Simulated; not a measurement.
Relaxed 16-atom cells of Zn(O,S) in the wurtzite type, of low symmetry and near-random order, with the end members in the same type and cell. The wurtzite type need not be the stable form of ZnS, so that mixing against the stable forms can cost more. Here −b is the interaction parameter Ω of a regular solution. Left out are ordered and sheared cells and those that changed their type; one cell stands for each fraction.

All values below come from PBE (plane waves to 420 eV, PAW). Scalar-relativistic, without spin–orbit coupling; PBE gaps are too small against experiment.

```
cell    fraction of S  mixing enthalpy (meV a mixed site)
------  -------------  ----------------------------------
ZnO                 0                                   0
Zn8O7S         0.1250                            withheld
Zn2OS          0.5000                                 154
Zn8OS7         0.8750                                  59
ZnS                 1                                   0
```

Task: Fit y = y0 + (y1 − y0) x − b x (1 − x), with y0 and y1 the end rows to the rows shown by least squares, with x the second column and y the third, and predict the withheld row.

Result: The fit gives b = -604, with a root-mean-square miss of 3.8 on the rows shown. At x = 0.1250 it predicts 66; the run gives 68, a miss of -2.
